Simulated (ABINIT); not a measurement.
Refining one setting for Li2CN2 (I4/mmm, 5 atoms in the cell)

```
Li2CN2
1.0
   -1.81801     1.81801     4.35220
    1.81801    -1.81801     4.35220
    1.81801     1.81801    -4.35220
Li C N
2 1 2
Cartesian
  1.81801   0.00000   2.17610
  0.00000   1.81800   2.17610
  0.00000   0.00000   0.00000
  0.00000   0.00000   1.22976
  0.00000   0.00000   7.47464
```

Method: LDA (PW92), PAW (JTH v2.0 LDA PAW) (plane waves; ABINIT).

The starting cell comes from a database of computed structures (which also holds hypothetical and non-ambient phases and stackings), without a prior relaxation at this level. Another mesh or the band path of this cell gives a smaller gap, so this value is not converged in the mesh.

Held fixed: pseudos = [Li.LDA_PW-JTH.xml, C.LDA_PW-JTH.xml, N.LDA_PW-JTH.xml]; pawxcdev = 0; occopt = 1; ngkpt = 7 7 7; nshiftk = 1; shiftk = 0 0 0; potentials = JTH v2.0 LDA PAW; nband = 12; kptopt = 1; nstep = 100; tolvrs = 1e-10; diemac = 9. Moved along with it: pawecutdg.

ΔF is the free energy per atom less that of the last row (52 Ha).

The series runs over ecut = 10 Ha; 13 Ha; 16 Ha; 18 Ha; 21 Ha; 23 Ha; 26 Ha; 30 Ha; 34 Ha; 39 Ha; 46 Ha; 52 Ha.

### Question
From which setting on does the gap on the mesh stay within 0.05 eV of the last one?

### Answer
From ecut = 13 Ha on; the one before it is off by 0.18 eV. The value it settles on is 3.44 eV at this level of theory and with the other settings as held.

```tsv
ecut	ΔF (meV/atom)	pressure (GPa)	largest force (eV/Å)	gap on the mesh (eV)	plane waves	iterations
10 Ha	1855.1	-61.09	1.399	3.262	593	12
13 Ha	634.5	-27.96	0.277	3.432	890	12
16 Ha	218.3	-13.80	0.088	3.443	1202	12
18 Ha	104.0	-8.74	0.113	3.449	1452	13
21 Ha	33.9	-4.66	0.151	3.445	1796	13
23 Ha	17.4	-3.33	0.153	3.445	2078	13
26 Ha	9.5	-2.50	0.159	3.443	2474	13
30 Ha	7.6	-2.35	0.157	3.443	3064	13
34 Ha	5.9	-2.44	0.162	3.444	3700	13
39 Ha	3.0	-2.48	0.167	3.445	4559	13
46 Ha	0.50	-2.37	0.173	3.445	5817	14
52 Ha	0.00	-2.31	0.173	3.445	6979	13
```

The gap is read on the k-point mesh of the run and can differ from the gap over the whole zone at this level.
